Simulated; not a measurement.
A structure of (Hf,Zr)O2 alloy cell HfZrO4 (tetragonal zirconia type start) off equilibrium:

```yaml
crystal:
  lattice:
    - [7.23975, 0.00031, 0.00029]
    - [0.00031, 7.23551, -0.00049]
    - [0.00042, -0.00071, 10.52844]
  atoms:
    - { symbol: Zr, position: [0.24606, 0.24818, 0.25069] }
    - { symbol: Zr, position: [0.25037, 0.25100, 0.74756] }
    - { symbol: Zr, position: [0.24454, 0.74743, 0.25134] }
    - { symbol: Hf, position: [0.25066, 0.74994, 0.75027] }
    - { symbol: Hf, position: [0.74765, 0.24714, 0.25037] }
    - { symbol: Zr, position: [0.74943, 0.25009, 0.74926] }
    - { symbol: Hf, position: [0.74662, 0.74715, 0.24799] }
    - { symbol: Hf, position: [0.75018, 0.75063, 0.74925] }
    - { symbol: Zr, position: [0.00112, 0.99786, 0.99912] }
    - { symbol: Hf, position: [0.99553, 0.99935, 0.49691] }
    - { symbol: Zr, position: [0.99988, 0.49742, 0.99934] }
    - { symbol: Hf, position: [0.99610, 0.50125, 0.50364] }
    - { symbol: Zr, position: [0.50117, 0.99744, 0.99986] }
    - { symbol: Zr, position: [0.49885, 0.99894, 0.50121] }
    - { symbol: Hf, position: [0.49857, 0.49628, 0.99935] }
    - { symbol: Hf, position: [0.49646, 0.50072, 0.49535] }
    - { symbol: O, position: [0.25997, 0.99740, 0.15057] }
    - { symbol: O, position: [0.26083, 0.99684, 0.65235] }
    - { symbol: O, position: [0.25382, 0.49859, 0.15016] }
    - { symbol: O, position: [0.24532, 0.50377, 0.65141] }
    - { symbol: O, position: [0.75067, 0.99877, 0.15399] }
    - { symbol: O, position: [0.74851, 0.99731, 0.65072] }
    - { symbol: O, position: [0.75977, 0.49680, 0.15686] }
    - { symbol: O, position: [0.76643, 0.50285, 0.65432] }
    - { symbol: O, position: [0.24565, 0.00091, 0.40199] }
    - { symbol: O, position: [0.25016, 0.99551, 0.90025] }
    - { symbol: O, position: [0.24632, 0.50248, 0.40284] }
    - { symbol: O, position: [0.25469, 0.50341, 0.90138] }
    - { symbol: O, position: [0.75021, 0.00343, 0.40162] }
    - { symbol: O, position: [0.75277, 0.99822, 0.89958] }
    - { symbol: O, position: [0.74842, 0.50133, 0.40640] }
    - { symbol: O, position: [0.74610, 0.50089, 0.90372] }
    - { symbol: O, position: [0.00464, 0.24619, 0.09901] }
    - { symbol: O, position: [0.00430, 0.24633, 0.59545] }
    - { symbol: O, position: [0.00265, 0.74944, 0.09865] }
    - { symbol: O, position: [0.00327, 0.75490, 0.59432] }
    - { symbol: O, position: [0.50842, 0.25201, 0.09707] }
    - { symbol: O, position: [0.50370, 0.25759, 0.59763] }
    - { symbol: O, position: [0.51251, 0.74296, 0.09537] }
    - { symbol: O, position: [0.50520, 0.74291, 0.59600] }
    - { symbol: O, position: [0.99518, 0.25192, 0.34703] }
    - { symbol: O, position: [0.00161, 0.25357, 0.84910] }
    - { symbol: O, position: [0.99351, 0.75139, 0.34685] }
    - { symbol: O, position: [0.00017, 0.74700, 0.84441] }
    - { symbol: O, position: [0.50060, 0.25263, 0.34749] }
    - { symbol: O, position: [0.49966, 0.24904, 0.84898] }
    - { symbol: O, position: [0.50114, 0.75004, 0.34660] }
    - { symbol: O, position: [0.50140, 0.75192, 0.84334] }
```

The numbers are results of PBE (plane waves to 420 eV, PAW), not measurements. Spin–orbit coupling is left out. Its k-point mesh 3×3×2, Fermi–Dirac width 0.01 eV.

Q: What forces act on the atoms (eV/Å, in the order given), and what is the pressure?

A: 
```
atom      Fx      Fy      Fz
----  ------  ------  ------
Zr1    0.025  -0.002  -0.068
Zr2    0.010  -0.015   0.032
Zr3    0.032   0.002  -0.083
Hf4   -0.003   0.020  -0.019
Hf5   -0.027   0.015  -0.046
Zr6    0.052   0.043   0.056
Hf7    0.018  -0.006  -0.010
Hf8    0.003  -0.021   0.056
Zr9   -0.005  -0.014  -0.024
Hf10   0.064   0.056   0.083
Zr11  -0.047   0.009  -0.014
Hf12  -0.005  -0.023  -0.114
Zr13   0.038  -0.025   0.007
Zr14  -0.017  -0.007   0.033
Hf15   0.073   0.046   0.005
Hf16   0.003  -0.011   0.071
O17   -0.024  -0.005   0.216
O18    0.070   0.400  -0.027
O19   -0.076   0.021   0.289
O20    0.010  -0.404   0.070
O21   -0.001  -0.031  -0.252
O22   -0.064   0.419   0.018
O23    0.056   0.013  -0.224
O24   -0.049  -0.415   0.116
O25    0.317   0.002  -0.035
O26   -0.051   0.071   0.255
O27   -0.004  -0.001  -0.220
O28   -0.387  -0.055   0.011
O29   -0.411  -0.013   0.072
O30   -0.001   0.072   0.267
O31   -0.013   0.002  -0.153
O32    0.392  -0.066   0.045
O33    0.075  -0.015  -0.237
O34    0.016  -0.047   0.219
O35    0.070   0.029  -0.271
O36    0.028  -0.002   0.147
O37   -0.070  -0.368   0.000
O38   -0.003  -0.348   0.019
O39   -0.108   0.378  -0.033
O40   -0.001   0.352  -0.093
O41    0.443   0.001  -0.008
O42   -0.026  -0.005  -0.250
O43    0.433  -0.016  -0.045
O44    0.011  -0.022   0.241
O45   -0.422  -0.058  -0.010
O46    0.017  -0.081  -0.286
O47   -0.422   0.060  -0.027
O48   -0.019   0.065   0.222
```

Pressure: -0.57 GPa.
